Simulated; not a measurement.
Cost and result by functional for the adsorption energy of H2O on the (000-1) surface of 4H silicon carbide (H on every top atom; a constructed slab, bottom: 1 H on 1 bottom sites), one in a cell of 33 Å², started at the site 'hollow H-H-H over Si at depth 1.7 Å', in the program (plane waves, PAW). Single points on the PBE structure, on one kind of machine; costs are rough ratios of the slab run's core time (references not counted) to the cheapest single point. r2SCAN's cost holds its higher cutoff (500 against 420 eV). Differences are taken against HSE06 for comparison alone: no measured value is at hand, so the table doesn't rank accuracy. HSE06 ran on a coarser k-mesh, which lowers its cost and carries part of its shift.

Slab: 43 atoms, 10.8 Å thick at the start with caps and adatoms under the adsorbate (thin: gaps and levels are the slab's own); k 4x4x1, smearing 0.01 eV, dipole-corrected; 20 atoms held, the rest relaxed; no symmetry held; no spin, no spin-orbit, no U, no dispersion correction. At the end no host atom lies within bonding distance. In PBE it is, or lies within 0.03 eV of, the lowest of the starts that converged. These notes are the PBE run's. Adsorption energies are against H2O(g). A negative adsorption energy means that the adsorbate is more stable on the surface than in its reference.

| functional | relative cost | adsorption energy (eV) | less HSE06 (eV) |
|---|---|---|---|
| RPBE | 1 | -0.03 | 0.02 |
| r2SCAN | 2 | -0.07 | -0.02 |
| HSE06 | 20 | -0.05 | 0.00 |
| PBE (the relaxed run's value) | – | -0.05 | -0.01 |

The values span 0.04 eV, while the single points' costs differ by a factor of roughly 20. Differences are of unrounded values.

The program is an electronic-structure code.
